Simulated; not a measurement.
A structure of (MgO)3/(NbN)15 rock salt (110) superlattice on MgO (NbN held in this type, which need not be the stable form) off equilibrium:

```
CELL_PARAMETERS angstrom
      3.00776     0.00000     0.00000
      0.00000     4.25361     0.00000
      0.00000     0.00000    28.69404
ATOMIC_POSITIONS crystal
  Mg 0.00000 0.00000 0.00000
  O  0.00000 0.50000 0.00000
  Mg 0.50000 0.50000 0.05241
  O  0.50000 0.00000 0.05241
  Mg 0.00000 0.00000 0.10482
  O  0.00000 0.50000 0.10482
  Nb 0.50000 0.50000 0.15912
  N  0.50000 0.00000 0.15912
  Nb 0.00000 0.00000 0.21530
  N  0.00000 0.50000 0.21530
  Nb 0.50000 0.50000 0.27149
  N  0.50000 0.00000 0.27149
  Nb 0.00000 0.00000 0.32767
  N  0.00000 0.50000 0.32767
  Nb 0.50000 0.50000 0.38386
  N  0.50000 0.00000 0.38386
  Nb 0.00000 0.00000 0.44004
  N  0.00000 0.50000 0.44004
  Nb 0.50000 0.50000 0.49623
  N  0.50000 0.00000 0.49623
  Nb 0.00000 0.00000 0.55241
  N  0.00000 0.50000 0.55241
  Nb 0.50000 0.50000 0.60860
  N  0.50000 0.00000 0.60860
  Nb 0.00000 0.00000 0.66478
  N  0.00000 0.50000 0.66478
  Nb 0.50000 0.50000 0.72096
  N  0.50000 0.00000 0.72096
  Nb 0.00000 0.00000 0.77715
  N  0.00000 0.50000 0.77715
  Nb 0.50000 0.50000 0.83333
  N  0.50000 0.00000 0.83333
  Nb 0.00000 0.00000 0.88952
  N  0.00000 0.50000 0.88952
  Nb 0.50000 0.50000 0.94570
  N  0.50000 0.00000 0.94570
```

Level of theory: PBE (plane waves to 420 eV, PAW). Scalar-relativistic, without spin–orbit coupling; the runs are not spin-polarised. Its k-point mesh 12×9×2, Fermi–Dirac width 0.05 eV.

Q: What forces act on the atoms (eV/Å, in the order given), and what is the pressure?

A: 
```
atom     Fx     Fy      Fz
----  -----  -----  ------
Mg1   0.000  0.000  -0.287
O2    0.000  0.000   2.131
Mg3   0.000  0.000   0.000
O4    0.000  0.000   0.000
Mg5   0.000  0.000   0.287
O6    0.000  0.000  -2.131
Nb7   0.000  0.000   3.733
N8    0.000  0.000  -1.816
Nb9   0.000  0.000  -0.681
N10   0.000  0.000   0.271
Nb11  0.000  0.000   0.651
N12   0.000  0.000   0.057
Nb13  0.000  0.000  -0.261
N14   0.000  0.000   0.027
Nb15  0.000  0.000   0.012
N16   0.000  0.000  -0.038
Nb17  0.000  0.000  -0.110
N18   0.000  0.000  -0.025
Nb19  0.000  0.000  -0.011
N20   0.000  0.000   0.005
Nb21  0.000  0.000   0.000
N22   0.000  0.000   0.000
Nb23  0.000  0.000   0.011
N24   0.000  0.000  -0.005
Nb25  0.000  0.000   0.110
N26   0.000  0.000   0.025
Nb27  0.000  0.000  -0.012
N28   0.000  0.000   0.038
Nb29  0.000  0.000   0.261
N30   0.000  0.000  -0.027
Nb31  0.000  0.000  -0.651
N32   0.000  0.000  -0.057
Nb33  0.000  0.000   0.681
N34   0.000  0.000  -0.271
Nb35  0.000  0.000  -3.733
N36   0.000  0.000   1.816
```

Pressure: 14.84 GPa.
